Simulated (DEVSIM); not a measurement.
Structure: Pd/Ta2O5/SiO2/n-Si capacitor, at 250 K.

Layer 1 from the left is Ta2O5, thickness (nm) 3.90. Layer 2 from the left is SiO2, thickness (nm) 0.840. Layer 3 from the left is Si, thickness (nm) 880, Nd (cm⁻³) 4.3e17.

Metal gate on the left, work function 5.2 eV. Fixed charge at the semiconductor interface -8e10 cm⁻² (in units of +e); no interface traps.

This is a model device: material constants are rounded textbook-type values typed into the input, and sizes, dopings and lifetimes were drawn at random. Values at 300 K; Nc and Nv go as T^1.5, mobilities as T to minus their exponent, the gap by Varshni's rule with the affinity fixed.

Ta2O5: gap (eV) 4.4, affinity (eV) 3.3, permittivity 24. SiO2: gap (eV) 9, affinity (eV) 0.9, permittivity 3.9. Si: gap (eV) 1.124, affinity (eV) 4.05, permittivity 11.7, Nc (cm⁻³) 2.86e19, Nv (cm⁻³) 3.1e19, Varshni α (eV/K) 0.000473, Varshni β (K) 636.

DEVSIM, 1D Poisson equation in equilibrium, Boltzmann statistics, complete ionisation; no quantum confinement or tunnelling. Metal contacts follow the ideal Schottky-Mott rule: no Fermi-level pinning, no interface dipoles.

Q: What does the simulation give for the flat-band voltage, the threshold voltage (band bending 2φF), the minimum of the low-frequency capacitance?

A: flat-band voltage 1.07 V; threshold voltage (band bending 2φF) -0.05 V; minimum of the low-frequency capacitance 0.194 μF/cm².
